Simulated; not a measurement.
**Worked sum: formation energy of WS2 (P6₃/mmc) from the elements**

Consider the formation energy of WS2 (P6₃/mmc) from the elements. Reaction: 2 S (Fddd) + W (bcc) → WS2 (P6₃/mmc). Negative: the products are lower in energy. The value is per atom of the solid.

WS2 (P6₃/mmc), 6 atoms in the cell; spin state with PBE: run without spin. Conventional cell: a = b = 3.154 Å, c = 12.143 Å, α = β = 90.00°, γ = 120.00°.

The program with PAW potentials; structures come from PBE+D3(BJ) relaxations, nuclei static, no net charge. The program runs with its default PAW set. Other levels take these structures, unless marked own geometry. The lattices are those relaxed with PBE+D3(BJ), so at other levels the solids can be strained, which adds to the spread. Larger cells are relaxed from a start prepared with the learned potential CHGNet, on a coarser mesh till forces fall under 0.03 eV/Å, which some starts already meet. A dispersion term (D3(BJ), or D4 for r2SCAN) was computed beside these levels and is taken off wherever the name lacks it. Spin-orbit coupling is left out. The d electrons get no Hubbard U.

Total energies of the cells in eV, at zero smearing width. They compare only within one column; the weights balance every element.

```tsv
cell	atoms	weight	r2SCAN	r2SCAN+D4 (own geometry)
WS2 (P6₃/mmc)	6	+8	-24423.21093	-24424.21659
S (Fddd)	32	−1	-28985.86311	-28989.20919
W (bcc)	1	−16	-10397.29795	-10397.51812
```

r2SCAN: 8 × (-24423.21093) − (-28985.86311) − 16 × (-10397.29795) = -43.057 eV; dividing by 48 atoms gives -0.90 eV/atom.

r2SCAN+D4 (own geometry): 8 × (-24424.21659) − (-28989.20919) − 16 × (-10397.51812) = -44.234 eV; dividing by 48 atoms gives -0.92 eV/atom.

What follows from the r2SCAN value: A formula unit of WS2 has 3 atoms, so it forms with -0.8970 × 3 = -2.691 eV, or -259.6 kJ/mol at 96.485 kJ/mol per eV.
